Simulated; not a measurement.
## Worked sum: energy of one form of SiS2 over another

Consider the energy of one form of SiS2 over another. The value is E(A) − E(B), in meV per atom.

A: SiS2 (I-42d), 6 atoms in the cell; this is a cell whose start was taken from, or built on, an entry of a structure database, and that this text hasn't matched to a measured one.
```
CELL_PARAMETERS angstrom
      5.39726     0.00000     0.00000
      0.00000     5.39726     0.00000
     -2.69863    -2.69863     4.38202
ATOMIC_POSITIONS crystal
  Si 0.25000 0.75000 0.50000
  Si 0.00000 0.00000 0.00000
  S  0.62500 0.64280 0.75000
  S  0.89280 0.37500 0.25000
  S  0.12500 0.10720 0.75000
  S  0.35720 0.87500 0.25000
```

B: SiS2 (Ibam), 6 atoms in the cell.
```
CELL_PARAMETERS angstrom
      0.00000     0.00000     5.52669
      5.42214     0.00000     0.00000
     -2.71107     4.76928    -2.76335
ATOMIC_POSITIONS crystal
  Si 0.75000 0.00000 0.00000
  Si 0.25000 0.00000 0.00000
  S  0.11930 0.33613 0.23859
  S  0.88070 0.66387 0.76141
  S  0.38070 0.09754 0.76141
  S  0.61930 0.90246 0.23859
```

The program with PAW potentials; structures come from PBE+D3(BJ) relaxations, nuclei static, no net charge. The program runs with its default PAW set. Other levels take these structures. The lattices are those relaxed with PBE+D3(BJ), so at other levels the solids can be strained, which adds to the spread.

Total energies of the cells in eV, at zero smearing width. They compare only within one column; the weights balance every element.

```csv
cell,atoms,weight,PBE+D3(BJ),PBEsol
A: SiS2 (I-42d),6,+1,-4885.26524,-4786.47062
B: SiS2 (Ibam),6,−1,-4885.24143,-4786.51438
```

PBE+D3(BJ): (-4885.26524) − (-4885.24143) = -0.024 eV; dividing by 6 atoms gives -4 meV/atom.

PBEsol: (-4786.47062) − (-4786.51438) = 0.044 eV; dividing by 6 atoms gives 7 meV/atom.

What follows from the PBE+D3(BJ) value: Against the thermal energy at 300 K, k_BT = 25.9 meV, the difference of 4.0 meV per atom is 0.15 k_BT. To turn the order at 1000 K, where k_BT = 86.2 meV, the higher one would need 0.046 k_B per atom more entropy.
